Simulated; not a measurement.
**TiN: point defects**

Start from a 24-atom supercell of TiN in the rock salt structure (space group Fm-3m, No. 225; a = 4.2040 Å) at its relaxed geometry.

One neutral defect a cell, atoms relaxed at fixed cell.

The values are results of PBEsol, PAW, 420 eV (no spin-orbit coupling), not measurements.

```json
[
 {"variant": "perfect supercell", "largest displacement of a host atom from its site in the perfect cell": "–", "pressure": "0.0 GPa"},
 {"variant": "H interstitial (started 1.82 Å from the nearest host atom), symmetric start", "largest displacement of a host atom from its site in the perfect cell": "0.11 Å", "pressure": "3.6 GPa"},
 {"variant": "Zn on a Ti site, symmetric start", "largest displacement of a host atom from its site in the perfect cell": "0.07 Å", "pressure": "1.3 GPa"},
 {"variant": "Eu on a Ti site, symmetric start", "largest displacement of a host atom from its site in the perfect cell": "0.13 Å", "pressure": "13.7 GPa"},
 {"variant": "Ti vacancy", "largest displacement of a host atom from its site in the perfect cell": "[?]", "pressure": "[?]"}
]
```

### Question
Some entries are withheld; estimate them.

### Answer

- Ti vacancy, largest displacement of a host atom from its site in the perfect cell: 0.08 Å
- Ti vacancy, pressure: -3.8 GPa

TiN itself is a non-magnetic metal. The state of Eu's 4f shell was not checked for lower solutions. The cell is small, so the values are those of an ordered compound at a high defect concentration; dilute-limit values will differ. Defects with a symmetric start kept the site's symmetry and may sit on a saddle; the others started slightly shaken. Spin-polarised in the final run: Eu on a Ti site; the other runs are not. An odd electron count without spin: Ti12HN12.
